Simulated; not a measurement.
## Carrier properties of AlSb under load (space group R3m)

Consider the following.

```yaml
crystal:
  lattice:
    - [-0.05567, 3.03852, 3.03852]
    - [3.03852, -0.05567, 3.03852]
    - [3.03852, 3.03852, -0.05567]
  atoms:
    - { symbol: Al, position: [0.00152, 0.00152, 0.00152] }
    - { symbol: Sb, position: [0.74848, 0.74848, 0.74848] }
```

All values below come from PBEsol with spin-orbit coupling, rigid bands (plane waves, PAW). Condition of this run: uniaxial stress along [111] of 2 GPa (compression positive) (the target of the relaxation). Cell: cell and atoms relaxed with PBEsol, then loaded as said.

band gap: 0.77 eV
electron conductivity mass (300 K, dilute): 0.33 mₑ
hole conductivity mass (300 K, dilute): 0.26 mₑ
effective density of states N_c (300 K): 4.5e19 cm⁻³
effective density of states N_v (300 K): 3.9e18 cm⁻³
density-of-states mass, electrons: 1.48 mₑ
density-of-states mass, holes: 0.29 mₑ
Seebeck coefficient, n-type 1e19 cm⁻³, 300 K: -337 μV/K
best n-type power factor at 300 K for τ = 10 fs (best axis; densities from 1e16 to 1e21 cm⁻³ tried, whether or not they can be reached): 19.5 μW/(cm·K²) at 1e20 cm⁻³
Seebeck coefficient, p-type 1e19 cm⁻³, 300 K: 177 μV/K

Rigid bands; masses and Seebeck coefficients take one relaxation time τ for all states and one kind of carrier; polarons and phonon drag are left out.
